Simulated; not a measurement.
Consider ZrN in the rock salt structure (space group Fm-3m, No. 225; relaxed with 0.1 eV smearing).

```
CELL_PARAMETERS angstrom
      0.00000     2.29322     2.29322
      2.29322     0.00000     2.29322
      2.29322     2.29322     0.00000
ATOMIC_POSITIONS crystal
  N  0.00000 0.00000 0.00000
  Zr 0.50000 0.50000 0.50000
```

Cartesian axes are those of the cell as printed.

Method: Kohn–Sham DFT with the r2SCAN functional, run with PAW and 500 eV plane waves, no spin-orbit coupling.

Before the change:

| Property | Result |
|---|---|
| Shortest interatomic distance | 2.293 Å |

Modification: uniaxial strain ε_xx = −2.70 %, all other strain components held at zero; the atoms relax in the strained cell.

Question: Predict the new stress, energy relative to the base and shortest interatomic distance.

Answer: The stress (xx, yy, zz, yz, xz, xy; compression positive) comes out as (17.6, 3.3, 3.3, 0.0, 0.0, 0.0) GPa; the energy increases by 17 meV/atom; the shortest interatomic distance drops by 0.062 Å, from 2.293 Å to 2.231 Å.

Stability against distortions was not tested. The final runs are not spin-polarised. An odd electron count without spin: ZrN.
